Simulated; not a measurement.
Starting structure for the (113) surface of germanium, 1 pair of surface atoms bonded, B on one of 4 surface atoms (three bonds, no cap there), Cl on every dangling bond elsewhere (bottom of the slab: built like the top, H on every dangling bond, free).

```yaml
crystal:
  lattice:
    - [8.14587, 0.00000, 0.00000]
    - [2.03647, 6.75420, 0.00000]
    - [0.00000, 0.00000, 30.50000]
  atoms:
    - { symbol: Ge, position: [0.09679, 0.00000, 0.31222] }
    - { symbol: Ge, position: [0.40321, 0.00000, 0.31222] }
    - { symbol: Ge, position: [0.40909, 0.36364, 0.32646] }
    - { symbol: Ge, position: [0.90909, 0.36364, 0.32646] }
    - { symbol: Ge, position: [0.13636, 0.45455, 0.36916] }
    - { symbol: Ge, position: [0.63636, 0.45455, 0.36916] }
    - { symbol: Ge, position: [0.54545, 0.81818, 0.38340] }
    - { symbol: Ge, position: [0.04545, 0.81818, 0.38340] }
    - { symbol: Ge, position: [0.27273, 0.90909, 0.42610] }
    - { symbol: Ge, position: [0.77273, 0.90909, 0.42610] }
    - { symbol: Ge, position: [0.68182, 0.27273, 0.44034] }
    - { symbol: Ge, position: [0.18182, 0.27273, 0.44034] }
    - { symbol: Ge, position: [0.40909, 0.36364, 0.48304] }
    - { symbol: Ge, position: [0.90909, 0.36364, 0.48304] }
    - { symbol: Ge, position: [0.81818, 0.72727, 0.49728] }
    - { symbol: Ge, position: [0.31818, 0.72727, 0.49728] }
    - { symbol: Ge, position: [0.54545, 0.81818, 0.53998] }
    - { symbol: Ge, position: [0.04545, 0.81818, 0.53998] }
    - { symbol: Ge, position: [0.95455, 0.18182, 0.55422] }
    - { symbol: Ge, position: [0.45455, 0.18182, 0.55422] }
    - { symbol: Ge, position: [0.68182, 0.27273, 0.59693] }
    - { symbol: Ge, position: [0.18182, 0.27273, 0.59693] }
    - { symbol: Ge, position: [0.09091, 0.63636, 0.61116] }
    - { symbol: Ge, position: [0.59091, 0.63636, 0.61116] }
    - { symbol: B, position: [0.81818, 0.72727, 0.65387] }
    - { symbol: Ge, position: [0.31818, 0.72727, 0.65387] }
    - { symbol: Ge, position: [0.13048, 0.09091, 0.66810] }
    - { symbol: Ge, position: [0.82407, 0.09091, 0.66810] }
    - { symbol: H, position: [0.05757, 0.93942, 0.26469] }
    - { symbol: H, position: [0.47272, 0.93942, 0.26469] }
    - { symbol: H, position: [0.38048, 0.47809, 0.28165] }
    - { symbol: H, position: [0.88048, 0.47809, 0.28165] }
    - { symbol: Cl, position: [0.35864, 0.56544, 0.71722] }
    - { symbol: Cl, position: [0.18595, 0.17656, 0.73531] }
    - { symbol: Cl, position: [0.72577, 0.17656, 0.73531] }
```

These are PBE (plane waves to 420 eV, PAW) values and carry that method's errors.

Model: 35-atom slab, 14.4 Å thick at the start with caps and adatoms, 4x4x1 mesh, Fermi-Dirac 0.025 eV, dipole correction, 4 atoms held, the rest relaxed; no symmetry held; no spin, no spin-orbit, no U. Held atoms (counted from 1): 13, 14, 15, 16.

Q: Which atoms move most when this structure relaxes, how far, and what energy is gained?

A: the energy falls by 2.72 eV; B keeps its three Ge neighbours, and all three B–Ge bonds shorten. It is one candidate, not shown to be the stable structure of the face. Moves over a fifth of the largest (Å, atoms counted from 1):

```csv
atom,Δx,Δy,Δz
Cl35,-0.47,-0.63,-0.49
B25,0.14,0.16,-0.67
Ge28,-0.17,-0.40,-0.39
Cl34,-0.29,0.22,-0.32
H29,-0.14,-0.13,0.31
H30,0.06,-0.14,0.26
Ge24,0.26,0.09,0.11
Ge27,-0.10,-0.11,-0.19
Ge1,-0.03,0.09,0.18
```

Path of the relaxation:

| step | E − E_final (eV) | largest force component (eV/Å) |
|---|---|---|
| 1 | 2.715 | 2.272 |
| 2 | 1.380 | 1.566 |
| 3 | 0.457 | 0.640 |
| 4 | 0.162 | 0.243 |
| 6 | 0.020 | 0.085 |
| 7 | 0.003 | 0.041 |
| 8 | 0.001 | 0.026 |
| 9 | 0.000 | 0.012 |
